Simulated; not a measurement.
Surface: beta-cristobalite SiO2(100) with geminal silanols, 2x2 cell, lowest Si atoms H-capped and held; cell 10.3 x 10.3 Å; in-plane lattice constant set by hand; about 5 Å thick over the host's atoms, 20 atoms held. The numbers are results of PBE-D3(BJ) (plane waves to 420 eV, PAW), not measurements. k mesh 1 x 1 x 1. The slab states were run without spin polarisation. A thicker slab, a larger cell or a denser mesh can move such energies by a tenth of an eV or more. All energies are electronic energies at 0 K, without vibrations. Each state was relaxed from one prepared geometry.

One HCl a cell is brought to beta-cristobalite SiO2(100) with geminal silanols. Relaxed result near the molecule:

```
atom    x (Å)  y (Å)  z (Å)
------  -----  -----  -----
Si(3)   5.316  5.523  5.715
O(19)   5.711  6.851  4.871
H(47)   6.209  9.696  7.398
O(50)   4.101  5.878  6.766
H(51)   3.155  5.613  6.585
Cl(a0)  4.339  8.329  8.397
H(a1)   4.217  7.198  7.660
```

**Question.** What is the adsorption energy against the free HCl and the slab before, and how much of it is dispersion?

**Answer.** -0.54 eV (negative: bound); the D3 term gives -0.18 eV of it. Its closest contacts to the rest of the cell: H(a1)...O(50) 1.60 Å, H(a1)...H(51) 2.19 Å, Cl(a0)...H(47) 2.52 Å.

The cristobalite slab is an idealised model of a hydroxylated silica surface, not a relaxed bulk phase.
